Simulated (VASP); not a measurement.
**BAs: band gap against strain**

BAs (zinc blende, F-43m, 13.966 Å³/atom and stress up to 0.01 GPa in the relaxed cell, cube axes along x, y and z) under an equal strain ε along x and y, with z held. PBE in VASP (plane waves, PAW), 600 eV, 12×12×12 Γ-centred mesh, Gaussian smearing 0.05 eV; ions are relaxed, or left where forces stay under 0.02 eV/Å, within the symmetry of each cell. Gaps are the smallest on the run's k-mesh, which can miss an edge that lies off it, without spin-orbit coupling; in all rows the valence edge lies at Γ and the conduction edge at about 1.1 Å⁻¹ from Γ.

Here s stands for strain and Eg for gap.

| strain (%) | gap (eV) |
|---|---|
| 0.00 | 1.21 |
| 0.50 | 1.15 |
| 1.00 | 1.08 |
| 1.50 | 1.03 |
| 3.00 | ? |

Problem. Using a straight line, estimate the missing Eg at s = 3.00 from the other rows, showing the fit.

Solution. Means: s 0.75000, Eg 1.117. About the means, the sum of products is -0.15250 and the sum of squares of s is 1.2500; the slope is their ratio. Least squares gives Eg = 1.209 - 0.1220·s. Residuals (row less fit): 0.001, 0.002, -0.007, 0.004; standard error 0.006 (degrees of freedom: 2). Over these rows the gap moves by -12.2 ± 0.5 eV per unit strain. At the withheld row, Eg = 1.209 - 0.1220 × 3.0 = 0.843 eV. The calculation gives 0.86 eV, 0.017 eV above the prediction (4.9 % of the range of Eg in the table). The row lies outside the fitted rows, so this is an extrapolation. The scatter of the fitted rows lies at the last printed digit.

Spin-orbit coupling is left out, which can shift this property for BAs. Rows are the converged runs of the series near zero and its far end; series whose fitted rows scatter by over a few per cent of the range, as at a crossing or softening among them, aren't shown in this form, nor equations of state whose B0' disagrees with the runs' pressures. Most that stay on the fit to the last digits aren't either.
